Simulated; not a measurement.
H on the 1x1 (0001) surface of WC-type MoN (cut with top plane N), one in a 1x1 cell, energies for each (7.1 Å²). Energies are against ½ H2(g), without zero-point or thermal terms; each row is named by its start.

Host crystal: WC-type MoN, a metal or without a clear band gap (PBE).

Method: PBE (plane waves to 420 eV, PAW).

Model: 8-atom slab, 8.0 Å thick at the start under the adsorbate (thin: gaps and levels are the slab's own), 12x12x1 mesh, Fermi-Dirac 0.1 eV, dipole correction, 3 atoms held, the rest relaxed; each run with such symmetry as its start has; no spin, no spin-orbit, no U, no dispersion correction.

A negative adsorption energy means that the adsorbate is more stable on the surface than in its reference. Heights count from the host atoms within 0.3 Å of the top one.

```json
[
 {"starting site": "top N", "E_ads (eV)": "-0.95", "height (Å)": "1.02", "nearest host atom (Å)": "N 1.02", "bonded to": "N", "Δ work function (eV)": "-5.39", "lateral drift (Å)": "0.0"},
 {"starting site": "over Mo at depth 1.1 Å", "E_ads (eV)": "1.33", "height (Å)": "0.48", "nearest host atom (Å)": "N 1.73", "bonded to": "Mo", "Δ work function (eV)": "-2.79", "lateral drift (Å)": "0.0"},
 {"starting site": "hollow N-N-N", "E_ads (eV)": "1.56", "height (Å)": "0.29", "nearest host atom (Å)": "N 1.68", "bonded to": "3 Mo", "Δ work function (eV)": "-2.11", "lateral drift (Å)": "0.0"},
 {"starting site": "bridge N-N (span 2.9 Å)", "E_ads (eV)": "0.90", "height (Å)": "0.45", "nearest host atom (Å)": "N 1.51", "bonded to": "Mo", "Δ work function (eV)": "-2.76", "lateral drift (Å)": "0.0"}
]
```
